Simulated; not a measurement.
A calculation on cubic perovskite RbCaF3 (cubic form, which distorts at low temperature) returned lattice constant a 4.514 Å, bulk modulus 47.2 GPa, cohesive energy 4.68 eV/atom, band gap 6.41 eV.

### Question
Which level of theory produced these numbers?
A) PBEsol
B) r²SCAN
C) LDA
D) PBE

### Answer
D, PBE

The others give: PBEsol 4.436 Å, 52.7 GPa, 4.87 eV/atom, 6.52 eV; LDA 4.349 Å, 63.6 GPa, 5.32 eV/atom, 6.64 eV; r²SCAN 4.449 Å, 55.1 GPa, 4.81 eV/atom, 7.44 eV.

Unless a cell is named, each level is at its own relaxed cell (LDA 16.45, PBE 18.40, PBEsol 17.46, r²SCAN 17.61 Å³/atom).

Spin–orbit coupling is included only where a level's name says +SOC; with heavier elements it mostly lowers gaps and can invert bands. Density-functional gaps are differences of (generalised) Kohn–Sham levels.

Caveats: the relaxation could not lower the start's symmetry, so the cell can be a saddle point above a distorted one (PBEsol, LDA, r²SCAN, PBE). The program's density-functional and Hartree–Fock values are scalar-relativistic unless marked +SOC, with PAW data made under PBE.
